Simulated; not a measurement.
A 95-atom cell of O vacancy in CaWO4 (I4_1/a), charge +1, off equilibrium (a step of a relaxation). Calculation: PBE, PAW (plane waves to 420 eV). 2×2×2 shifted k-points, spin-polarised from a moment of 1 μB. The relaxation began from the geometry relaxed at the charge before, with small random moves.

```
95
Lattice="10.609 0.000 0.000 0.000 10.609 0.000 0.000 0.000 11.521" Properties=species:S:1:pos:R:3 pbc="T T T"
Ca    -0.133    -0.090     5.952
Ca    -0.059     2.646     8.689
Ca     2.845    -0.093     2.818
Ca     2.706     2.694    -0.007
W      0.086     0.056     0.109
W      0.213     2.843     3.088
W      2.457     0.119     8.517
W      2.690     2.084     5.917
O      0.825     4.028    10.560
O      1.381     0.843     1.100
O      1.475     3.590     2.050
O      1.281     1.479     7.049
O      1.229     4.510     7.625
O      1.789     1.253     9.731
O      1.201     2.038     4.425
O      3.555     0.970     4.705
O      3.424     4.014     9.428
O      3.719     1.072     7.430
O      3.530     3.614     6.205
O      4.132     1.872     1.821
O      4.080     4.575     0.839
O      4.541     1.407    10.521
O      4.535     3.995     3.709
Ca    -0.164     5.455     5.906
Ca    -0.060     7.936     8.729
Ca     2.811     5.481     2.717
Ca     2.671     8.013    -0.088
W      0.043     5.323     0.014
W      0.057     8.004     2.925
W      2.569     5.315     8.528
W      2.619     7.929     5.745
O      0.821     6.702     3.910
O      0.811     9.341    10.646
O      1.351     6.145     0.938
O      1.368     8.753     1.940
O      1.330     7.153     6.747
O      1.184     9.677     7.806
O      1.843     6.584     9.588
O      1.827     9.230     4.797
O      3.436     6.673     4.732
O      3.463     9.548     9.417
O      3.844     6.119     7.540
O      3.858     8.811     6.707
O      4.095     7.212     1.770
O      4.112     9.848     0.873
O      4.503     6.690    10.467
O      4.603     9.181     3.789
Ca     5.357    -0.029     5.690
Ca     5.352     2.675     8.684
Ca     8.047     0.058     2.926
Ca     8.011     2.690     0.021
W      5.378     0.111    -0.062
W      5.387     2.689     2.818
W      7.866    -0.030     8.742
W      7.927     2.666     5.793
O      6.193     1.446     3.852
O      6.134     4.113    10.455
O      6.676     0.831     0.970
O      6.686     3.490     1.857
O      6.582     1.900     6.721
O      6.577     4.531     7.667
O      7.133     1.320     9.699
O      7.229     3.969     4.766
O      8.839     1.408     4.872
O      8.726     4.025     9.647
O      9.116     0.784     7.753
O      9.166     3.467     6.817
O      9.602     1.855     2.223
O      9.430     4.483     1.042
O      9.834     1.326    10.679
O     10.005     4.190     3.942
Ca     5.242     5.316     5.674
Ca     5.239     8.018     8.579
Ca     8.019     5.345     2.871
Ca     8.011     8.002     0.017
W      5.357     5.421    -0.098
W      5.406     7.952     2.774
W      7.855     5.289     8.696
W      7.897     7.969     5.790
O      6.134     6.662     3.789
O      6.141     9.437    10.448
O      6.622     6.170     0.954
O      6.713     8.793     1.872
O      6.550     7.198     6.699
O      6.595     9.848     7.690
O      7.094     6.604     9.666
O      7.199     9.285     4.784
O      8.717     6.704     4.813
O      8.744     9.311     9.675
O      9.100     6.132     7.710
O      9.163     8.726     6.820
O      9.397     7.197     1.932
O      9.410     9.875     1.081
O      9.792     6.577    10.571
O      9.863     9.295     3.897
```

Question: Which atoms (counted from 1) feel the largest forces, and how much energy is released by the end of this relaxation?

Answer: 
| atom | Fx | Fy | Fz | size (eV/Å) |
|---|---|---|---|---|
| O16 | -0.08 | 0.28 | 0.26 | 0.39 |
| W8 | 0.28 | -0.10 | -0.14 | 0.33 |
| O71 | 0.09 | -0.16 | -0.13 | 0.23 |
| O19 | -0.11 | -0.17 | -0.03 | 0.21 |
| O11 | -0.13 | -0.09 | 0.06 | 0.17 |
Relaxation lowers the energy by 0.024 eV.
